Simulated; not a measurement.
# LiC, response to strain

Take LiC (space group Immm, No. 71; a = 3.574 Å, b = 4.805 Å, c = 5.305 Å) as the base.

Strains are applied to the cell and any free atomic positions relax.

The values are results of PBEsol (PAW; 420 eV plane waves; no spin-orbit coupling), earlier PAW set, not measurements.

Notes on the quantities. pressure: mean of the normal stresses, compression positive.

```
isotropic strain (%)  pressure (GPa)
--------------------  --------------
-4.52                            8.2
0                                0.0
0.52                               ?
2.22                            -2.6
5.79                            -5.6
```

Q: Fit P = P₀ − Bδ + Cδ² with δ = (1 + ε)³ − 1 to the rows shown and predict the withheld row.

A: Least squares on the printed values gives P₀ = 0.1 GPa, B = 49.2 GPa (at held cell shape), C = 98.7 GPa (largest residual 0.1 GPa); this predicts -0.6 GPa, and the run gives -0.7 GPa, in agreement.

Whether these cells are dynamically stable was not tested.
